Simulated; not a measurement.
ZnF2: shear stress against shear

ZnF2 (rutile, P4_2/mnm, 12.197 Å³/atom and stress up to 0.01 GPa in the relaxed cell, c along z) under an engineering shear γ in the xz plane. PBE in a plane-wave DFT program (PAW, default set), 420 eV, 7×7×10 Γ-centred mesh, Fermi-Dirac smearing 0.05 eV; ions are relaxed, or left where forces stay under 0.02 eV/Å, within the symmetry of each cell. Against the start cell, which lies near the measured one, the relaxed cell differs by 5.8 % in volume and 1.4 % in c; the values below rest on it. Stress is positive for a compressed cell.

Here s stands for strain and y for shear stress.

| strain (%) | shear stress (GPa) |
|---|---|
| 0.00 | 0.00 |
| 1.34 | -0.43 |
| 2.00 | -0.64 |
| 2.66 | -0.84 |
| 4.00 | ? |

The 4 complete rows are fitted with a straight line, y against s. Means: s 1.5000, y -0.478. About the means, the sum of products is -1.2256 and the sum of squares of s is 3.8712; the slope is their ratio. Least squares gives y = -0.003 - 0.3166·s. Residuals (row less fit): 0.003, -0.003, -0.004, 0.005; standard error 0.005 (degrees of freedom: 2). The slope gives the elastic constant C44 = 31.7 ± 0.3 GPa (± standard error of the fit, which holds the terms cut off).

**Question.** What does the fit predict for y at s = 4.00, and how far is the calculated value from it?

**Answer.** y = -0.003 - 0.3166 × 4.00 = -1.269 GPa. The calculation gives -1.27 GPa, which the fit meets to the printed digits. The row lies outside the fitted rows, so this is an extrapolation. The scatter of the fitted rows lies at the last printed digit.

Rows are the converged runs of the series near zero and its far end, less any whose ions stayed unrelaxed beside relaxed ones; series whose fitted rows scatter by over a few per cent of the range, as at a crossing or softening among them, aren't shown in this form. Most that stay on the fit to the last digits aren't either.
